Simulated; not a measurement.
A set of cells, compared by their band gap.

Cell A: MnS (wurtzite, P6₃mc), 4 atoms in the cell; spin state with r2SCAN: moments up on 1 and down on 1 atoms, net moment 0.0 μB a cell, k-point mesh 12×12×6 on the run's own vectors.
```yaml
crystal:
  lattice:
    - [3.97210, 0.00000, 0.00000]
    - [-1.98605, 3.43994, 0.00000]
    - [0.00000, 0.00000, 6.36901]
  atoms:
    - { symbol: Mn, position: [0.00000, 0.00000, 0.99794] }
    - { symbol: S, position: [0.33333, 0.66667, 0.12514] }
    - { symbol: Mn, position: [0.33333, 0.66667, 0.49794] }
    - { symbol: S, position: [0.00000, 0.00000, 0.62514] }
```
Directions of the spins with r2SCAN, in the order of the atoms (0 for none): + 0 - 0.

Cell B: MnS (I-4m2), 4 atoms in the cell; this is a structure built by hand that this text hasn't matched to a measured one; spin state with r2SCAN: moments up on 1 and down on 1 atoms, net moment 0.0 μB a cell, k-point mesh 8×8×6 on the run's own vectors.
```yaml
crystal:
  lattice:
    - [3.94708, 0.00000, 0.00000]
    - [0.00000, 3.94708, 0.00000]
    - [0.00000, 0.00000, 5.46856]
  atoms:
    - { symbol: Mn, position: [0.00000, 0.00000, 0.00000] }
    - { symbol: S, position: [0.50000, 0.00000, 0.25000] }
    - { symbol: Mn, position: [0.50000, 0.50000, 0.50000] }
    - { symbol: S, position: [0.00000, 0.50000, 0.75000] }
```
Directions of the spins with r2SCAN, in the order of the atoms (0 for none): + 0 - 0.

All numbers come from an electronic-structure code, plane waves with PAW, the program's default PAW set, cutoff 420 eV, 500 eV for r2SCAN. The structures are at rest with r2SCAN; other levels are single points on them. HSE06 runs on coarser k-point meshes, its gaps mended by the r2SCAN difference between the two meshes. Neutral cells; Fermi-Dirac smearing of at most 0.05 eV in the solids, energies taken to zero width. The lattices are those relaxed with r2SCAN, so at other levels the solids can be strained, which adds to the spread. No Hubbard U is applied. Spin states are those reached from the starting moments, not proven ground states. A dispersion term ran beside these levels; it doesn't touch the electrons. Gaps are highest filled to lowest empty Kohn-Sham level on the run's k-point mesh, states of defects and surfaces included; edges off the mesh make the true gap smaller, and under 0.08 eV counts as none.

Question: Predict the band gap (eV) of each cell with r2SCAN.

Answer: 
```tsv
system	r2SCAN
A	1.75
B	2.15
```

With r2SCAN the value of B exceeds that of A by 0.4 eV.

Question: And at the other levels?

Answer: 
```
cell  HSE06
----  -----
A      3.19
B      3.52
```

With HSE06 the value of B exceeds that of A by 0.33 eV.
